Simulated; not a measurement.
Consider C vacancy in 3C silicon carbide, neutral cell. The step: a nearby C atom hops onto the vacant site; the atom moves 3.21 Å along (0.00, -0.52, -0.52) of the unit cell; the moving atom starts with neighbours 2 Si at 1.88, 2 Si at 1.89 Å and ends with 2 Si at 1.88, 2 Si at 1.89 Å. A PBE band (plane-wave PAW, one k-point at (0.250, 0.250, 0.250), 216 host sites, 82 SCF runs with any check of the saddle's order, static, no finite-size correction) gives a forward barrier of 3.64 eV. The saddle point's order was not checked, and it lies on a symmetry element of the cell, where a band can be held. The charge state is imposed; whether it is stable for some Fermi level was not computed. Forms of the defect that were not tried may lie lower.

Single points at the band's start and saddle point can refine it. Rough cost of one point, in units of the band's mean SCF on the same machine:

```
Level                                                   Cost of one point
------------------------------------------------------  -----------------
PBE, a 2×2×2 k-point mesh shifted by half a step                  about 3
r2SCAN at 500 eV, one k-point at (0.250, 0.250, 0.250)            under 2
```

Task: Which of these move the barrier by more than 0.1 eV, and how far does each move it?

Result: PBE, a 2×2×2 k-point mesh shifted by half a step: +0.02 eV; r2SCAN at 500 eV, one k-point at (0.250, 0.250, 0.250): +0.35 eV. Each functional is compared with PBE at the same k-points.

The program is a first-principles code.
